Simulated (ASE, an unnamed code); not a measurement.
A thermal frame of CoSi2, cell Co32Si64, brought to this temperature after a much hotter stage [in the CHGNet run: it was liquid; mean temperature 1732 K (target 1730 K); density 4.44 g/cm³, volume +12 % from the start crystal's], from MD with the machine-learned potential CHGNet 0.3.0 in ASE at 1730 K. These are PBE (plane waves, PAW; the unnamed code) values and carry that method's errors.

```json
{
 "plane_wave_cutoff": "420 eV",
 "k-points": "one point, (1/4, 1/4, 1/4)",
 "Fermi-Dirac width": "0.149 eV",
 "spin": "not polarised; no spin-orbit coupling"
}
```

A check of the k-sampling: on the last frame of the same run a denser mesh moved the PBE forces by 0.034 eV/Å rms, the static pressure by -0.01 GPa and the free energy by -1 meV/atom.

```xyz
96
Lattice="11.1307 0.0000 0.0000 0.0000 11.1307 0.0000 0.0000 0.0000 11.1307" Properties=species:S:1:pos:R:3:forces:R:3 pbc="T T T"
Co   -0.9437   -1.0234    1.5751  -0.813  -1.956  -0.501
Si    2.6887    3.9517   -0.1561  -0.117  -0.115   0.475
Si    2.6703   -2.5253    2.9446  -0.048   0.868  -0.213
Co    2.1078    4.9543    4.3489  -0.858  -0.999   0.180
Si    2.0155    3.2783    2.3609  -3.475   1.131   1.447
Si    0.9433    5.4323   -0.1480  -1.221   0.898   0.129
Co    2.1508   -0.1213   -3.5421  -0.598  -0.867   0.171
Si    5.2037    4.9511    2.8721  -0.345   0.908  -1.522
Si    2.8470    1.3027    0.3301   0.921   1.197  -0.921
Co    2.9371    6.5064   -0.4714   1.182  -0.883   0.235
Si   -2.7178   -1.2636    3.3084   2.746  -0.034   0.282
Si    3.6101    6.5211    4.5371  -0.501   1.370   0.566
Co    0.3095   -1.0216    6.2098  -1.691  -0.492  -1.375
Si   -2.5509    3.1806    9.5297  -1.408  -1.875  -0.663
Si    0.1186    2.4690   10.6592   1.072  -0.801  -1.940
Co   -0.1096    3.4640    8.0431  -0.837   0.353  -0.508
Si    1.3037    0.4812    4.7632  -1.176  -0.299   0.484
Si    0.6450    3.6964    5.9123   1.043  -0.603   0.551
Co    5.5139    0.9750    6.2601   1.163  -1.574  -0.484
Si    3.2165    1.4933    6.7728   0.469   1.916  -1.772
Si    3.0073    0.4392    3.1844   0.368  -0.353  -2.013
Co    2.9767    3.7408    6.8175  -1.225   1.106  -0.497
Si    3.6517    0.4962    9.0331  -1.446   1.298   1.441
Si    3.7134    4.4214    8.8941  -0.572   1.081  -1.295
Co   -1.1767    4.2219   -0.5022   1.137   1.601   1.773
Si    0.0311    7.8706    6.9469   0.656   1.107  -1.932
Si   -2.0115   -1.1827    5.6574   1.209  -0.401  -0.446
Co    1.1963    8.1641    4.6610   1.461  -2.462   1.362
Si    1.2282    6.1371    2.5904  -0.252  -0.298   0.488
Si    4.5815    9.5798    0.8563   2.741  -1.392   0.368
Co    5.0715    7.6826    3.3069  -1.897   2.597  -2.267
Si    5.4712    8.9423    5.1898   0.420   0.053  -0.807
Si    4.6149    7.6446   -2.1268  -0.337  -0.281   0.392
Co    0.5818    8.0866    1.6319  -0.128  -0.229   1.754
Si    4.2776    4.1111    5.0194   0.437  -0.507   0.548
Si    7.5065    6.7706    9.8395  -0.917   0.361  -0.579
Co   -0.8549    1.5936    5.5804  -0.645  -0.060   0.838
Si    0.5876   11.5856   12.0494  -0.837   0.100   1.660
Si    1.1908    9.4166    8.7866  -0.789  -0.112   0.468
Co    1.3495   11.3103   10.1138   0.235  -0.442  -1.428
Si    0.6769    5.7617    7.8333   1.360  -1.666   0.058
Si    1.8427    8.7568   11.1705   0.836  -0.798  -1.939
Co    1.9646    2.2290    8.9117   0.694   0.864   0.273
Si    2.4283    9.0916    6.4688  -1.872  -2.171  -0.531
Si    3.5505    6.1763    6.9633  -0.515  -0.191   0.805
Co    2.2274    7.5140    8.6301  -0.309  -0.746  -0.949
Si    6.2102    3.6369    9.0260   0.785   1.142   2.749
Si    6.4912    9.6885   10.4080   0.496  -0.907   0.267
Co    5.5816   -0.1927   -2.3415   1.331  -1.436  -0.705
Si    6.6092    5.4406    7.7353   0.502   1.265  -1.033
Si    6.7528    2.7378    6.8728  -0.946   0.049   0.052
Co    2.7606   -0.7037    1.1037  -2.475   0.423   1.719
Si    3.9975    2.9581    1.8811   3.821  -1.005  -1.303
Si    8.3004    2.6848    1.5859   0.211  -0.655  -0.360
Co    7.7553    0.7603    3.3200  -2.046  -0.297  -5.574
Si    9.3156    7.9903    2.1973   0.664  -1.727  -0.673
Si    9.7476    4.3910    2.6573  -0.678  -2.848   0.619
Co   11.0838    2.7885    1.7633  -1.088  -0.652  -0.596
Si    5.4008    0.6210    3.8589  -0.461   0.129   1.104
Si    7.6734    1.3786    5.0886   0.320   1.567   5.300
Co    3.3845   -0.1672    5.2658   0.444   0.407   0.274
Si    5.4869    0.7190   11.2558   0.108   0.084  -0.750
Si    7.0830    1.3070    8.8773   1.101   0.785   0.251
Co    4.6980    2.5208    8.0278   0.422  -1.579  -1.303
Si    4.3722   -1.1294    7.0171   2.511   0.523   1.647
Si    9.4610    5.2427    8.6366  -0.541  -0.321   0.174
Co    8.3491   -0.6657    9.2181  -1.214  -0.041   0.132
Si    9.8401    0.9197    9.1231  -0.237   0.533   1.092
Si   11.3486    0.8653    7.4482   0.294   1.205   0.264
Co    6.7780    4.3657    5.3551   0.003   0.681  -0.761
Si   11.1711    2.4247   15.0191   0.696   0.610  -0.759
Si    6.3145   -1.3306   13.8243  -2.425   0.141  -0.098
Co    4.3817    2.7726   -0.9428   0.031  -1.016   3.574
Si    9.0747    8.4946    8.3314  -2.232   1.883  -1.116
Si    8.6160    5.4975    4.2001  -0.919   1.253   2.053
Co    5.5608    7.3271    6.9254  -0.925  -0.661  -0.864
Si    6.2185    6.4523    4.3896   0.966  -3.221   3.183
Si    6.8346    6.8421    1.8180   1.093  -0.327   1.958
Co    9.5043    5.6763    6.4403  -0.281  -0.226  -0.348
Si    5.3482    5.1822    0.2691  -0.537   0.215  -0.482
Si    9.7511   11.8885    2.4770   0.491   2.776   0.575
Co    7.7090    7.8801    4.0245   1.108   0.409  -0.758
Si    6.3130    2.9898    3.1441   1.115  -1.701   0.642
Si   11.2512    9.5167    3.5827  -0.822   1.743  -0.877
Co    6.8958    8.5637    8.3253  -0.452   0.505   0.798
Si    9.5972    6.6711   10.7605  -0.718  -0.183   0.908
Si    3.6751    6.6930   12.8530   0.131  -0.392  -1.195
Co    5.9635    7.5392   11.2186  -2.624   0.632  -1.888
Si    7.7556    7.3406    6.3299   0.733   0.577  -0.233
Si    7.4779   10.7361    7.0323  -1.417  -0.370   0.780
Co   10.4621    7.1890    8.9158   3.570   0.579   0.225
Si    8.2543   11.4665   11.4691  -0.028  -0.478   0.019
Si   11.3681    5.9821    5.2235   0.157   1.168  -0.570
Co   10.3187    5.8240    1.4252   2.820   2.814  -0.855
Si    8.9043    3.4640    6.2329   0.767  -0.262   0.034
Si   10.1005    9.5889   10.3667   1.050   0.006   0.544
```

```yaml
free energy on this k-sampling (the code's own zero, not an all-electron total energy): -204713.1 eV
static pressure (no kinetic part): 1.04 GPa
rms_force_component: 1.276 eV/Å
largest_force: 5.94 eV/Å on atom 55
```
